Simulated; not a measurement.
A computed series for Eu: thickness series

Consider Eu in the bcc (W type) structure (space group Im-3m, No. 229; a = 4.3839 Å; ferromagnetic). Axes: x, y, z lie along the cube axes.

Free-standing slabs (1 atom(s) a layer) normal to [110] with 15 Å of vacuum; in-plane cell held at bulk.

Calculations: Kohn–Sham DFT with the PBE functional, run with PAW and 420 eV plane waves, without spin-orbit coupling.

Notes on the quantities. excess energy per area of both faces: slab less bulk energy over the cell's area: twice a surface energy; uncertain by up to 0.07 J/m²; layer's space group: with vacuum.

```tsv
case	excess energy per area of both faces	layer's space group	thickness between the outermost nuclei
1 layer	–	Cmmm (No. 65)	–
2 layers	0.99 J/m²	Cmme (No. 67)	2.94 Å
3 layers	1.03 J/m²	Cmmm (No. 65)	6.07 Å
4 layers	1.02 J/m²	Cmme (No. 67)	9.16 Å
5 layers	1.02 J/m²	Cmmm (No. 65)	12.27 Å
6 layers	1.0 J/m²	Cmme (No. 67)	15.37 Å
```

The magnetic state is the one reached from the starting moments; the real material's order can differ, and small cells can't hold many antiferromagnetic ones. The state of the 4f shell was not checked for lower solutions. The excess energy carries the mismatch between the slab's and the bulk's meshes. Stability against distortions was not tested.
